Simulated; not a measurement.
Amorphous B24O36, 60 atoms at 1.97 g/cm³, one PBE-relaxed geometry, zone centre. Methods: PBE-D3(BJ), scalar-relativistic without spin-orbit coupling; r2SCAN, scalar-relativistic without spin-orbit coupling; PBE0, scalar-relativistic without spin-orbit coupling. Plane waves to 420 eV (r2SCAN 500 eV); exact exchange is cut at the cell's faces. All rungs ran without spin polarisation.

A CHGNet melt-quench gave the starting glass, which DFT then relaxed. O atoms were pushed apart under 1.9 Å during the dynamics, to hinder bonds among them. The hot cell started wider than the set density and was brought back towards it in steps. It is the lowest in DFT energy of 2 quenches. It is a model cell: composition and starting density were chosen by hand, and all elements were melted together. The geometry includes D3(BJ) dispersion. Its density started from a set value of 2.14 and ended at 1.97 g/cm³. Cooling (nominally 130 K/ps over its main leg) ran many orders faster than in experiment, which tends to leave more defects and strain. One small periodic cell is one sample of the glass; other quenches scatter about these values. The volume was free in the relaxation, at fixed shape. Stress components on the final sampling reach 1.1 GPa.

The relaxation ran on one k-point at (1/4, 1/4, 1/4). At PBE the gap is 5.94 eV on a 2×2×2 Γ-centred mesh, and the spacing at the zone centre alone 6.05 eV.

Problem. What zone-centre spacing does r2SCAN give, roughly?

Solution. 6.68 eV (+0.62 eV against PBE).

Problem. What zone-centre spacing does PBE0 give, roughly?

Solution. 8.64 eV (+2.58 eV against PBE).

The highest filled and the lowest empty state spread over these numbers of atoms (participation numbers): PBE: 12.1 and 24.9; r2SCAN: 11.0 and 50.4; PBE0: 13.0 and 50.0.
